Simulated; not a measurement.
Base system: VO$_{2}$ in the rutile structure (space group P4_2/mnm, No. 136; a = 4.5403 Å, c = 2.8303 Å; ferromagnetic).

Calculations: r2SCAN, without spin-orbit coupling.

For the base:

```
Property      Result
--------  ----------
Band gap        zero
Density   4.72 g/cm³
```

It is then changed as follows: a negative pressure, −1 GPa.

Q: Predict the new band gap.

A: The band gap stays zero.

Q: How does this affect the density?

A: The density shrinks by 0.02 g/cm³ (4.72 g/cm³ → 4.70 g/cm³).

Other magnetic orders, which the real material may have, were not ruled out. Load acts through the strain it causes; cell and atoms are relaxed under it. Whether these cells are dynamically stable was not tested. No Hubbard U is applied, and correlation can decide whether such a compound is a metal.
